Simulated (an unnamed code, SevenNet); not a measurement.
# Be5Au (F-43m, No. 216): lattice parameter a by level of theory

No measured value is used here.

```json
[
 {"level (code)": "SevenNet-0", "value (Å)": "6.124"},
 {"level (code)": "LDA (unnamed code)", "value (Å)": "6.010"},
 {"level (code)": "PBE (unnamed code)", "value (Å)": "…"},
 {"level (code)": "PBEsol+SOC (unnamed code)", "value (Å)": "6.065"},
 {"level (code)": "PBE-D3(BJ) (unnamed code)", "value (Å)": "6.012"},
 {"level (code)": "PBE-D4 (unnamed code)", "value (Å)": "6.067"},
 {"level (code)": "r²SCAN-D4 (unnamed code)", "value (Å)": "…"},
 {"level (code)": "r²SCAN+rVV10 (unnamed code)", "value (Å)": "6.088"},
 {"level (code)": "PBE0 (unnamed code)", "value (Å)": "6.090"}
]
```

Task: Some entries are withheld; supply them.

Result: 
- PBE (unnamed code), value (Å): 6.113
- r²SCAN-D4 (unnamed code), value (Å): 6.082

Density-functional levels without +SOC have no spin–orbit coupling. Cutoffs and k meshes differ between the levels. The unnamed code's density-functional and Hartree–Fock values are scalar-relativistic unless marked +SOC, with PAW data made under PBE.

Machine-learned potentials (SevenNet-0) are trained on DFT data: a solid inside that data is no test of them.
